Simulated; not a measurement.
**By hand: formation energy of the neutral N_C + V_Si in SiC (4H, P6₃mc)**

This concerns the formation energy of the neutral N_C + V_Si in SiC (4H, P6₃mc). Reaction: 36 SiC (4H) + 1/2 N2 (gas) → cell A + Si (diamond) + C (graphite).

A: a supercell of 72 sites of SiC (4H, P6₃mc) with one empty Si site amid 3 C and the N; N on a C site (3 Si at 1.78 Å); the closest two of these centres are 2.1 Å apart; an odd number of electrons; spin state with PBE: moments up on 1 and down on 2 atoms, net moment 0.3 μB a cell. An isolated neutral centre with an odd number of electrons would have a whole, odd number of unpaired spins. The fractional moment here belongs to partly filled defect levels in a small periodic cell, and the formation energy is that of this state, not of the isolated centre's spin state.

Method: PAW, neutral cells at 0 K with nuclei at rest, on structures from PBE+D3(BJ). The program runs with its default PAW set. Other levels take these structures. The lattices are those relaxed with PBE+D3(BJ), so at other levels the solids can be strained. Larger cells are relaxed from a start prepared with the learned potential CHGNet, on a coarser mesh till forces fall under 0.03 eV/Å, which some starts already meet. A dispersion term (D3(BJ), or D4 for r2SCAN) was computed beside these levels and is taken off wherever the name lacks it. Space groups of crystals are read within 0.01 Å. No search over spin orders was made beyond those shown. Mesh and cell size may move defect energies by 0.1 eV or more. The value holds for the reservoirs listed; other chemical potentials shift it. SiC is stable against silicon and graphite, so these two reservoirs can't both be in equilibrium with it: the formation energy is lower than this at both the Si-rich and the C-rich limit.

Total energies of the cells in eV, at zero smearing width. They compare only within one column; the weights balance every element.

```csv
cell,atoms,weight,PBE
A: SiC:N_C + V_Si,71,+1,-31430.25521
Si (diamond),2,+1/2,-1271.61126
C (graphite),4,+1/4,-1003.71719
SiC (4H),72,−1,-31937.57587
N2 (gas),2,−1/2,-768.02626
```

PBE: (-31430.25521) + 1/2 × (-1271.61126) + 1/4 × (-1003.71719) − (-31937.57587) − 1/2 × (-768.02626) = 4.599 eV.
